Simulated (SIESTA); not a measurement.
A self-consistent single point of a (001) slab of SrAg5 (cut from a parent of space group no. 191; 12 atoms in the cell) with SIESTA.

Level of theory: GGA PBEsol, numerical atomic orbitals TZP, PseudoDojo PBEsol standard norm-conserving potentials (rewritten from UPF to PSML) (SIESTA).

The change in words: vacuum of 8 angstrom (first run: 14 Å); Slab.DipoleCorrection: default → vacuum. Reference geometry:
```xyz
12
Lattice="5.7276 0.0000 0.0000 -2.8638 4.9602 0.0000 0.0000 0.0000 20.9281" Properties=species:S:1:pos:R:3 pbc="T T T"
Sr     0.0000     0.0000     9.3094
Ag     2.8638     1.6534     9.3094
Ag     0.0000     3.3068     9.3094
Ag     2.8638     0.0000     7.0000
Ag     1.4319     2.4801     7.0000
Ag     4.2957     2.4801     7.0000
Sr     0.0000     0.0000    13.9281
Ag     2.8638     1.6534    13.9281
Ag     0.0000     3.3068    13.9281
Ag     2.8638     0.0000    11.6187
Ag     1.4319     2.4801    11.6187
Ag     4.2957     2.4801    11.6187
```

Reference input (self-consistent single point, DFT, GGA PBEsol, numerical atomic orbitals TZP, PseudoDojo PBEsol standard norm-conserving potentials (rewritten from UPF to PSML)): XC.functional = GGA; XC.authors = PBEsol; potentials = PseudoDojo PBEsol standard; PAO.BasisSize = TZP; PAO.EnergyShift = 0.005 Ry; MeshCutoff = 300 Ry; kgrid.MonkhorstPack = 3 3 1; OccupationFunction = MP; OccupationMPOrder = 0; ElectronicTemperature = 0.1 eV; MaxSCFIterations = 150; SCF.Mixer.Method = Broyden; SCF.Mixer.Weight = 0.2; SCF.Mixer.History = 6; SCF.DM.Tolerance = 1.0E-05. This run's input differs from it in these lines:

```diff
@@ -14,3 +14,3 @@
     -2.863791000    4.960231000    0.000000000
-     0.000000000    0.000000000   20.928092000
+     0.000000000    0.000000000   14.928077000
 %endblock LatticeVectors
@@ -18,14 +18,14 @@
 %block AtomicCoordinatesAndAtomicSpecies
-     0.000000000    0.000000000   17.592179308  1
-     5.411784820    3.124489577   17.592179308  2
-    -0.000006042    6.248988528   17.592179308  2
-     5.411779723    0.000000000   13.228096637  2
-     2.705889389    4.686739052   13.228096637  2
-     8.117669113    4.686739052   13.228096637  2
-     0.000000000    0.000000000   26.320265554  1
-     5.411784820    3.124489577   26.320265554  2
-    -0.000006042    6.248988528   26.320265554  2
-     5.411779723    0.000000000   21.956182883  2
-     2.705889389    4.686739052   21.956182883  2
-     8.117669113    4.686739052   21.956182883  2
+     0.000000000    0.000000000   11.922975030  1
+     5.411784820    3.124489577   11.922975030  2
+    -0.000006042    6.248988528   11.922975030  2
+     5.411779723    0.000000000    7.558891573  2
+     2.705889389    4.686739052    7.558891573  2
+     8.117669113    4.686739052    7.558891573  2
+     0.000000000    0.000000000   20.651085524  1
+     5.411784820    3.124489577   20.651085524  2
+    -0.000006042    6.248988528   20.651085524  2
+     5.411779723    0.000000000   16.287002067  2
+     2.705889389    4.686739052   16.287002067  2
+     8.117669113    4.686739052   16.287002067  2
 %endblock AtomicCoordinatesAndAtomicSpecies
@@ -45,2 +45,3 @@
 ElectronicTemperature        0.1 eV
+Slab.DipoleCorrection        vacuum
```

Output, abridged:

```
        iscf     Eharris(eV)        E_KS(eV)     FreeEng(eV)     dDmax    Ef(eV) dHmax(eV)
   scf:    1   -43841.656642   -43957.342952   -43957.397820  3.501719 -2.172299 18.816974
   scf:    2   -43965.586664   -43982.765676   -43982.774802  1.445102 -3.237545 12.891859
   scf:    3   -43976.219830   -43994.161373   -43994.198947  0.843432 -2.968062  9.959513
   scf:    4   -44001.238848   -43999.562889   -43999.652257  0.295166 -3.197540  1.594179
   scf:    5   -43999.776763   -43999.695600   -43999.788139  0.046541 -3.225745  0.821358
   [... 141 lines left out ...]
   scf:  147   -43999.726255   -43999.726255   -43999.835761  0.000023 -3.244460  0.000517
   scf:  148   -43999.726255   -43999.726255   -43999.835761  0.000024 -3.244473  0.000441
   scf:  149   -43999.726254   -43999.726254   -43999.835762  0.000024 -3.244467  0.000335
   scf:  150   -43999.726256   -43999.726255   -43999.835761  0.000021 -3.244467  0.000312
SCF_NOT_CONV: SCF did not converge in maximum number of steps (required).
SCF_NOT_CONV: SCF did not converge in maximum number of steps (required).
Geom step, scf iteration, dDmax, dHmax:    0   150      0.000021     0.000023
Geom step, scf iteration, dDmax, dHmax:    0   150      0.000021     0.000023

ABNORMAL_TERMINATION
ABNORMAL_TERMINATION
Stopping Program from Node:    0
Stopping Program from Node:    0
```

The run ended unconverged after 150 iterations: the energy had settled, but the change in the density matrix (dDmax) was still about 0.00002, above the tight tolerance of 0.00001 set here.

The starting cell comes from a database of computed structures (which also holds hypothetical and non-ambient phases and stackings), without a prior relaxation at this level. The slab is cut from that crystal, and its faces are unrelaxed. Its lattice was rescaled by up to half a per cent. Values carry the incompleteness of an atom-centred basis.

Cost on one core of a shared machine: roughly 6 min.
